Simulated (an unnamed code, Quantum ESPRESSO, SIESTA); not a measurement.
**Code comparison for LaMg₆Ni (P1, 8 atoms in the cell)**

Self-consistent single point, at a second geometry (atoms moved at random). First geometry:

```yaml
crystal:
  lattice:
    - [4.93483, 0.00000, 0.00000]
    - [0.00000, 2.93229, 6.55055]
    - [0.00000, -2.93229, 6.55055]
  atoms:
    - { symbol: La, position: [0.50000, 0.69733, 0.69733] }
    - { symbol: Mg, position: [0.50000, 0.69392, 0.19270] }
    - { symbol: Mg, position: [0.50000, 0.19270, 0.69392] }
    - { symbol: Mg, position: [0.00000, 0.83389, 0.31989] }
    - { symbol: Mg, position: [0.00000, 0.31989, 0.83389] }
    - { symbol: Mg, position: [0.00000, 0.28431, 0.28431] }
    - { symbol: Mg, position: [0.00000, 0.85909, 0.85909] }
    - { symbol: Ni, position: [0.50000, 0.11886, 0.11886] }
```

Second geometry:
```
LaMg6Ni
1.0
    4.93483     0.00000     0.00000
    0.00000     2.93229     6.55055
    0.00000    -2.93229     6.55055
La Mg Ni
1 6 1
Direct
  0.50936   0.70714   0.69051
  0.51712   0.69389   0.18949
  0.49563   0.19853   0.69689
  0.99248   0.82560   0.32891
  0.00740   0.31513   0.82844
  0.00141   0.29173   0.27886
  0.97644   0.84989   0.86322
  0.50016   0.11808   0.12367
```

Shared settings, as the unnamed code writes them: kpoints.mp_grid.grid = 4 3 3; scf.occupations.method = fermi_dirac; scf.occupations.width = 0.1 eV. Potentials and cutoffs stand in the table.

```json
[
 {"code": "SIESTA", "model": "GGA PBEsol, numerical atomic orbitals DZP, PseudoDojo PBEsol standard norm-conserving potentials (rewritten from UPF to PSML)", "ΔF from the first geometry (meV/atom)": "16.6", "pressure (GPa)": "-0.09", "largest force (eV/Å)": "0.992", "cutoff": "grid 350 Ry"},
 {"code": "unnamed code", "model": "PBEsol, PAW files made with PBE", "ΔF from the first geometry (meV/atom)": "15.5", "pressure (GPa)": "-1.27", "largest force (eV/Å)": "0.769", "cutoff": "420 eV"},
 {"code": "Quantum ESPRESSO", "model": "PBEsol, GBRV 1.5 ultrasoft (PBESOL) pseudopotentials", "ΔF from the first geometry (meV/atom)": "15.6", "pressure (GPa)": "-1.30", "largest force (eV/Å)": "0.772", "cutoff": "50 Ry"}
]
```

Size of the force on each atom (eV/Å): Sizes of forces hide their directions.

| code | La1 | Mg2 | Mg3 | Mg4 | Mg5 | Mg6 | Mg7 | Ni8 |
|---|---|---|---|---|---|---|---|---|
| SIESTA | 0.654 | 0.749 | 0.473 | 0.539 | 0.282 | 0.252 | 0.992 | 0.210 |
| unnamed code | 0.584 | 0.490 | 0.110 | 0.479 | 0.341 | 0.208 | 0.769 | 0.232 |
| Quantum ESPRESSO | 0.586 | 0.491 | 0.111 | 0.479 | 0.339 | 0.206 | 0.772 | 0.235 |

On the unnamed code's run: spin polarisation is off.

The spread over the programs that give each value: ΔF from the first geometry within 1.1 meV/atom; pressure within 1.21 GPa; largest force within 0.223 eV/Å.

SIESTA uses small atom-centred bases, whose incompleteness enters pressures, forces and empty levels differently from a plane-wave cutoff. Its real-space grid (350 Ry here) also adds force errors that change as atoms move relative to the grid points, above all with hard semicore potentials. Neither basis nor grid was converged here, so SIESTA's outlying forces and pressure are likely numerical errors of these settings, not a property of PBEsol or of the crystal. The unnamed code's pressure is given at a fixed set of plane waves, as the other plane-wave codes print theirs. In the pressure, SIESTA (by 1.20) lies more than 1 GPa from the median of the plane-wave programs. In the force vectors, SIESTA (by 0.439) lies more than 0.08 eV/Å from the median of the plane-wave programs.

The shared mesh is coarse (it stands for a supercell whose shortest vector is 18 Å), so the values are not converged in it.

The starting cell comes from a database of computed structures (which also holds hypothetical and non-ambient phases and stackings), without a prior relaxation at this level. For this run, on top of that: atoms moved at random.

Left out of this page: CP2K (unsound by tests on forces, stress, charge or solver warnings).

Keys are those of the unnamed code.
